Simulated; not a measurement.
# TiO2 under a change: biaxial strain +3.00 %, plane normal [001], relaxed out of plane

Take TiO2 in the rutile structure (space group P4_2/mnm, No. 136; a = 4.643 Å, c = 2.964 Å) as the base. Axes: x, y, z lie along a, b, c of the conventional cell.

Now apply this change: biaxial strain +3.00 %, plane normal [001], relaxed out of plane (Cartesian); in-plane vectors clamped, the third vector and the atoms free.

Calculations: plane-wave PAW DFT at the PBE level (unnamed code 420 eV), no SOC. Γ-centred 7×7×11 mesh, Fermi–Dirac width 0.05 eV.

Volume per atom: 11.12 Å³ (base 10.65 Å³)
Space group: P4_2/mnm (No. 136) (base P4_2/mnm (No. 136))
Shortest interatomic distance: 3.693 bohr (base 3.700 bohr)
Band gap: 1.96 eV (base 1.86 eV)
Smallest direct gap: 1.97 eV (base 1.86 eV)
Width of the top valence band: 1.40 eV (base 1.56 eV)
Electron mass: 0.57 mₑ out of plane, 1.1 mₑ in plane (at Γ) (base 0.58 mₑ along c, 1.2 mₑ across (at Γ))
Out-of-plane strain: -1.61 %
Ratio −ε⊥/ε∥: 0.54
Mean in-plane stress (compression positive): -8.6 GPa

Masses are band curvatures over ±0.01 Å⁻¹ around the edge. No phonon test of stability was made. All final runs are without spin polarisation.
